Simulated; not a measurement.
## Short convergence ladders for CdSe (R3m, 2 atoms in the cell)

```
CdSe
1.0
    0.00000     3.04013     3.04013
    3.04013     0.00000     3.04013
    3.04013     3.04013     0.00000
Cd Se
1 1
Direct
  0.00475   0.00475   0.00475
  0.25000   0.25000   0.25000
```

Base method: LDA (PW92), default PAW files made with PBE (plane waves).

Base settings: basis.ecutwfc = 420 eV; kpoints.mp_grid.grid = 7 7 7; hamiltonian.xc = lda; hamiltonian.pseudopotentials = {kind: paw} (the program's default PAW files); scf.occupations.method = fermi_dirac; scf.occupations.width = 0.01 eV.

The count of work is k-points × plane waves × bands × iterations; it is no time. 

**The cutoff for other potential files**

Level: DFT, LDA (PW92), plane waves, harder PAW files (source: dft) made with PBE.

In this ladder: hamiltonian.pseudopotentials = {kind: paw, source: dft}.

The second cell is the first with its lattice scaled by 0.98.

The mesh stays at the base's, so the ladder's end is converged at best in this setting alone.

The first pressure column holds the program's estimate of the finite-basis (Pulay) stress, which hides part of the cutoff error; the other is without it.

Only quantities that move along the ladder and can be compared are tabulated.

```csv
basis.ecutwfc,free energy less the last step's (meV/atom),energy of the compressed cell less the first (meV/atom),pressure (GPa),pressure without the Pulay estimate (GPa),largest difference of a force vector from the last step's (eV/Å),count of work / last
260 eV,11957.71,181.03,-3.86,-317.99,0.044,0.11
320 eV,2303.67,-6.81,-2.05,-83.81,0.010,0.13
405 eV,143.55,-2.98,-1.89,-9.99,0.001,0.18
495 eV,4.01,-2.44,-1.86,-2.13,0.000,0.28
580 eV,1.39,-2.41,-1.86,-1.86,0.000,0.36
695 eV,0.82,-2.41,-1.86,-1.87,0.000,0.45
870 eV,0.13,-2.40,-1.86,-1.86,0.000,0.65
1160 eV,0.00,-2.40,-1.86,-1.86,0.000,1.0
```

Coarsest basis.ecutwfc that holds the pressure within 0.5 GPa of the last step, with all finer ones: 320 eV, at 0.13 of the last step's count of work; the step before is off by 2.0 GPa.

Coarsest basis.ecutwfc that holds the forces within 0.005 eV/Å of the last step, with all finer ones: 405 eV, at 0.18 of the last step's count of work; the step before is off by 0.010 eV/Å.

Coarsest basis.ecutwfc that holds the energy of the compressed cell less the first within 1 meV/atom of the last step, with all finer ones: 405 eV, at 0.18 of the last step's count of work; the step before is off by 4.4 meV/atom.

The energy difference between the two cells stays within 1 meV/atom of the last step's from 405 eV on, the total only from 695 eV on: much of the error is common to both cells and cancels.

At the lowest cutoff the pressure without the Pulay estimate lies 316 GPa under the last step's, the usual sign of Pulay stress in an incomplete plane-wave basis.

**The density cutoff**

The mesh stays at the base's, so the ladder's end is converged at best in this setting alone.

Only quantities that move along the ladder and can be compared are tabulated.

```csv
basis.ecutrho_ratio,free energy less the last step's (meV/atom),pressure (GPa)
2,-1.75,-1.78
3,-0.02,-1.86
4,-0.01,-1.86
5,0.00,-1.86
6,0.00,-1.86
8,0.00,-1.86
10,0.00,-1.86
12,0.00,-1.86
16,0.00,-1.86
```

Coarsest basis.ecutrho_ratio that holds the free energy within 0.5 meV/atom of the last step, with all finer ones: 3; the step before is off by 1.7 meV/atom.

Coarsest basis.ecutrho_ratio that holds the pressure within 0.05 GPa of the last step, with all finer ones: 3; the step before is off by 0.08 GPa.

**The relaxed cell against the cutoff**

On CdSe (F-43m, 2 atoms in the cell): atoms on their sites.

In this ladder: relax = cell and atoms.

The mesh stays at the base's, so the ladder's end is converged at best in this setting alone.

Only quantities that move along the ladder and can be compared are tabulated.

| basis.ecutwfc | relaxed volume (Å³/atom) | relaxation steps |
|---|---|---|
| 210 eV | 27.653 | 38 |
| 250 eV | 26.765 | 27 |
| 295 eV | 27.151 | 12 |
| 355 eV | 27.109 | 6 |
| 420 eV | 27.124 | 4 |
| 505 eV | 27.125 | 4 |
| 630 eV | 27.124 | 4 |
| 840 eV | 27.123 | 4 |

Coarsest basis.ecutwfc that holds the relaxed volume within 0.054 Å³/atom of the last step, with all finer ones: 295 eV; the step before is off by 0.36 Å³/atom.

At the lowest cutoff the cell relaxes to a volume 2.0 % larger than at the highest. The program relaxes on a stress corrected for the finite basis.

On the base run: the starting cell has typed, rounded lattice constants, without a prior relaxation at this level. Its lattice was rescaled by up to half a per cent. One atom was moved a little off its site on purpose.

Keys are those of the program.
